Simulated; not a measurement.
## What x(Bi) = 0.25, 4 atoms, Cmmm does to Rh

Base system: Rh in the fcc (Cu type) structure (space group Fm-3m, No. 225; a = 3.830 Å).

The other end (x = 1) is Bi in the fcc (Cu type) structure (space group Fm-3m, No. 225; a hypothetical phase, not in the database extracts checked): 31.81 Å³/atom, gap zero; this end may not be an ambient phase.

Now apply this change: Bi replaces 25.0 % of the Rh, ordered in a cell of 4 atoms (starting symmetry Cmmm) and fully relaxed.

All numbers come from an electronic-structure code, PBE, PAW, cutoff 420 eV, no SOC, earlier PAW set. k-mesh 10×10×15 (Γ-centred); smearing 0.05 eV (Fermi–Dirac), for the changed cell.

| quantity | base | changed | shift |
|---|---|---|---|
| volume per atom | 14.05 Å³ | 16.71 Å³ | +2.66 Å³ |
| band gap | zero | zero | – |
| mixing energy (to 0.01 eV only: unlike meshes or grids) (against an end that may be hypothetical) | – | +0.11 eV/atom | – |
| deviation of the volume from the linear (Vegard-type) interpolation | – | -9.6 % | – |

Final structure:

```
CELL_PARAMETERS angstrom
      2.83780    -3.80447     0.00000
      2.83780     3.80447     0.00000
      0.00000     0.00000     3.09545
ATOMIC_POSITIONS crystal
  Rh 0.00000 0.50000 0.00000
  Bi 0.50000 0.50000 0.50000
  Rh 0.00000 0.00000 0.50000
  Rh 0.50000 0.00000 0.00000
```

These are small ordered cells, not random alloys; other orderings at the same x differ. No phonon test of stability was made. All final runs are without spin polarisation. BiRh3 has a high density of states at the Fermi level and may be magnetic at this level.
